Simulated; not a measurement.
**2 layers of WSe2, twisted by 32.2° (WSe2 trigonal-prismatic (1H))**

All values below come from PBE+D3(BJ) (plane waves to 420 eV, PAW). No spin–orbit coupling; with elements this heavy it can move edges by tenths of an eV. Its k-point mesh 3×3×1, Fermi–Dirac width 0.01 eV. A dipole correction is on.

The gap between facing atomic planes comes out as 3.31 Å, the step of the vacuum level across the stack (top less bottom) is 0.00 eV and the interaction energy of the frozen layers comes out as -29.2 meV/Å². The interaction energy without the D3 term at this geometry is +6.3 meV/Å² and the PBE gap over the mesh and listed points off it comes out as 1.56 eV. The valence and conduction edges under the vacuum level of the lower face is 5.05 and 3.49 eV.

```xyz
78
Lattice="11.8460 0.0000 0.0000 -5.9230 10.2589 0.0000 0.0000 0.0000 27.9700" Properties=species:S:1:pos:R:3 pbc="T T T"
Se     1.8224     0.5294     8.9556
Se     0.9132     3.6808     8.9548
Se     0.0000     6.8393     8.9519
Se    -0.9105     9.9939     8.9579
Se     4.1006     2.8936     8.9548
Se     3.1872     6.0505     8.9579
Se     2.2787     9.2093     8.9548
Se     7.2897     2.1044     8.9548
Se     6.3786     5.2609     8.9548
Se     5.4702     8.4159     8.9556
Se    10.4763     1.3136     8.9556
Se    -2.2768     4.4734     8.9579
Se    -3.1919     7.6277     8.9548
W      0.4512     1.8420    10.6398
W     -0.4476     4.9998    10.6384
W     -1.3692     8.1466    10.6384
W      3.6452     1.0545    10.6401
W      2.7336     4.2049    10.6417
W      1.8168     7.3714    10.6384
W      6.8376     0.2650    10.6417
W      5.9230     3.4196    10.6380
W      5.0136     6.5748    10.6401
W      4.1021     9.7287    10.6398
W      9.1101     2.6296    10.6401
W      8.1977     5.7891    10.6417
W     -4.5533     8.9471    10.6398
Se     1.8211     0.5354    12.3221
Se     0.9114     3.6774    12.3270
Se     0.0000     6.8393    12.3303
Se    -0.9121     9.9859    12.3112
Se     4.1076     2.8937    12.3271
Se     3.1811     6.0559    12.3112
Se     2.2825     9.2094    12.3270
Se     7.2861     2.1104    12.3271
Se     6.3752     5.2548    12.3271
Se     5.4761     8.4141    12.3221
Se    10.4717     1.3094    12.3221
Se    -2.2690     4.4760    12.3112
Se    -3.1939     7.6309    12.3270
Se    -1.8154     7.3652    15.6429
Se     0.4522     5.0041    15.6429
Se     1.3631     8.1485    15.6429
Se    -4.1019     9.7235    15.6479
Se     2.7291     2.6280    15.6430
Se     3.6540     5.7829    15.6588
Se     4.5488     8.9495    15.6479
Se     5.0108     0.2730    15.6588
Se     5.9230     3.4196    15.6397
Se     6.8343     6.5815    15.6430
Se     8.2055     1.0495    15.6430
Se     9.1041     4.2030    15.6588
Se    -0.4469     1.8448    15.6479
W     -2.2778     9.2044    17.3299
W      0.0000     6.8393    17.3320
W      0.9146     9.9939    17.3283
W      1.3696     1.3118    17.3302
W      2.2747     4.4698    17.3283
W      3.1871     7.6293    17.3299
W     10.0251     0.5302    17.3302
W      4.5537     2.1123    17.3316
W      5.4754     5.2591    17.3316
W      6.3742     8.4169    17.3302
W      7.7398     2.8875    17.3316
W     -3.1893     6.0540    17.3283
W     -0.9094     3.6841    17.3299
Se    -1.8224     7.3653    19.0152
Se     0.4556     4.9980    19.0152
Se     1.3668     8.1545    19.0152
Se    -4.1005     9.7295    19.0144
Se     2.7311     2.6312    19.0152
Se     3.6462     5.7855    19.0121
Se     4.5533     8.9453    19.0144
Se     5.0125     0.2650    19.0121
Se     5.9230     3.4196    19.0181
Se     6.8362     6.5781    19.0152
Se     8.2017     1.0496    19.0152
Se     9.1102     4.2084    19.0121
Se    -0.4527     1.8430    19.0144
```
